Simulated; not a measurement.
Results of PBEsol (plane waves, PAW) for ZnS (P3m1, No. 156, 36 atoms in the cell; start mp-557026; a measured phase of this formula has another space group).

Run with plane-wave cutoff 520 eV, 12×12×1 k mesh (along the axes of the cell as run), Fermi–Dirac smearing 0.01 eV, scalar-relativistic PAW data made under PBE.

Cell (relaxed at this level):

```cif
data_S18Zn18
_chemical_formula_sum 'Zn18 S18'
_space_group_name_H-M_alt 'P3m1'
_space_group_IT_number 156
_space_group_name_Hall 'P 3 -2"'
_cell_length_a 3.78610
_cell_length_b 3.78610
_cell_length_c 55.71046
_cell_angle_alpha 90.000
_cell_angle_beta 90.000
_cell_angle_gamma 120.000
loop_
_atom_site_label
_atom_site_type_symbol
_atom_site_symmetry_multiplicity
_atom_site_Wyckoff_symbol
_atom_site_fract_x
_atom_site_fract_y
_atom_site_fract_z
_atom_site_occupancy
Zn1 Zn 1 a 0.00000 0.00000 0.16669 1
Zn2 Zn 1 a 0.00000 0.00000 0.55550 1
Zn3 Zn 1 b 0.33333 0.66667 0.72221 1
Zn4 Zn 1 c 0.66667 0.33333 0.27774 1
Zn5 Zn 1 a 0.00000 0.00000 0.66671 1
Zn6 Zn 1 b 0.33333 0.66667 0.05564 1
Zn7 Zn 1 c 0.66667 0.33333 0.61109 1
Zn8 Zn 1 c 0.66667 0.33333 0.11117 1
Zn9 Zn 1 c 0.66667 0.33333 0.44438 1
Zn10 Zn 1 b 0.33333 0.66667 0.22221 1
Zn11 Zn 1 c 0.66667 0.33333 0.77781 1
Zn12 Zn 1 c 0.66667 0.33333 0.94452 1
Zn13 Zn 1 b 0.33333 0.66667 0.38878 1
Zn14 Zn 1 a 0.00000 0.00000 0.33326 1
Zn15 Zn 1 b 0.33333 0.66667 0.83342 1
Zn16 Zn 1 a 0.00000 0.00000 0.00014 1
Zn17 Zn 1 b 0.33333 0.66667 0.50000 1
Zn18 Zn 1 a 0.00000 0.00000 0.88892 1
S1 S 1 c 0.66667 0.33333 0.98623 1
S2 S 1 b 0.33333 0.66667 0.54162 1
S3 S 1 b 0.33333 0.66667 0.43041 1
S4 S 1 a 0.00000 0.00000 0.04176 1
S5 S 1 c 0.66667 0.33333 0.48609 1
S6 S 1 c 0.66667 0.33333 0.65280 1
S7 S 1 c 0.66667 0.33333 0.15280 1
S8 S 1 b 0.33333 0.66667 0.76384 1
S9 S 1 a 0.00000 0.00000 0.70833 1
S10 S 1 c 0.66667 0.33333 0.81952 1
S11 S 1 a 0.00000 0.00000 0.37490 1
S12 S 1 a 0.00000 0.00000 0.93056 1
S13 S 1 a 0.00000 0.00000 0.59713 1
S14 S 1 b 0.33333 0.66667 0.26385 1
S15 S 1 b 0.33333 0.66667 0.87504 1
S16 S 1 b 0.33333 0.66667 0.09728 1
S17 S 1 c 0.66667 0.33333 0.31937 1
S18 S 1 a 0.00000 0.00000 0.20833 1
```

**Question.** What does this level give for the band gap?

**Answer.** 
* **band gap**: 2.10 eV (direct)

A start named mp-… is a Materials Project structure, which need not be a measured phase.

The program is a code for electronic structure.
